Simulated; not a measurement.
Mg on the Al site + O vacancy in corundum (start: the Al site; O 1.87 Å away; 120-site cell, 2×2×2 Γ-centred sampling). Level of theory: PBE, PAW (plane waves to 420 eV). Total energies of the localised charge states, counted from that of charge +1, and their image corrections (point charge with alignment); the host's valence-band maximum lies at 7.358 eV on the cells' energy zero and its gap is 5.85 eV.

```tsv
charge	moment (μB)	E − E(first) (eV)	correction (eV)
+1	not spin-polarised	0.000	0.078
0	1.0	10.295	0.000
```

Q: Derive the transition levels above the valence-band maximum and say which of them are thermodynamic.

A: A level is the Fermi energy at which two charges have equal formation energy: ε(q/q′) = [E(q′) + corr(q′) − E(q) − corr(q)] / (q − q′) − E_VBM.
ε(+1/0) = [(10.295 + 0.000) − (0.000 + 0.078)] / 1 − 7.358 = 2.86 eV
Thermodynamic levels at least 0.1 eV inside the gap: (+1/0) at 2.86 eV. They hold to tenths of an eV in this cell. Only the charges listed were compared. The geometries come from one start. Flagged in the runs: a host whose relaxation on this sampling wasn't shown to rest.
